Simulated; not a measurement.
BAs (R3m), r2SCAN with spin-orbit coupling, rigid bands run with an electronic-structure code: Condition of this run: biaxial stress in (111) of -6.4 GPa (compression positive) (the target of the relaxation). band gap 1.24 eV, N_c = 3.83e19 cm⁻³ and N_v = 4.53e18 cm⁻³ at 300 K, conductivity masses of 0.307 mₑ (electrons) and 0.280 mₑ (holes). Take k_BT = 0.02585 eV.

Q: What thermal injection velocity √(2k_BT/πm) limits a ballistic channel?

A: 9.71e6 cm/s for electrons and 1.02e7 cm/s for holes, a ratio of √(m_h/m_e) = 0.955, for dilute carriers.

Q: Find the intrinsic carrier density and the intrinsic Fermi level.

A: n_i = √(N_c N_v) exp(−E_g/2k_BT) = 1.32e19 × exp(−23.98) = 5.1e8 cm⁻³. The level lies (k_BT/2) ln(N_v/N_c) = -28 meV from mid-gap (positive towards the conduction band). Each 0.1 eV added to the gap lowers n_i by a factor of 6.9.

Q: A film of it is 3 nm thick. Estimate the confinement energies in an infinite well.

A: ħ²π²/(2m t²) = 0.376 eV·nm²/(m/mₑ × t²) gives 136 meV for electrons and 149 meV for holes, so the gap would widen to about 1.53 eV. Finite barriers and nonparabolic bands lower this, and with several valleys or bands the heaviest mass along the normal sets the lowest level, not this average.

Rigid, parabolic bands with the computed gap; masses take one relaxation time for all states. Geometry: cell and atoms relaxed with PBEsol.
